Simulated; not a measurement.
The parent structure is CaVO3 in the cubic perovskite structure (space group Pm-3m, No. 221; a = 3.754 Å; a cell from a computed database, its experimental status unchecked).

The values are results of DFT with PBEsol, PAW potentials and a 420 eV plane-wave cutoff, no spin-orbit coupling, not measurements.

For the base:

- Volume per atom = 10.58 Å³

The change: a hydrostatic pressure of 5 GPa.

Q: What happens to the volume per atom?

A: The volume per atom shrinks by 0.24 Å³, from 10.58 Å³ to 10.34 Å³.

Load acts through the strain it causes; cell and atoms are relaxed under it. Stability against distortions was not tested. No other phases were tried under pressure. Seeded moments were not kept for the base. No Hubbard U is applied, and correlation can decide whether such a compound is a metal. All final runs are without spin polarisation. An odd electron count without spin: CaVO3. Many cubic perovskites are stable only at high temperature; tilts and polar distortions were not tested.
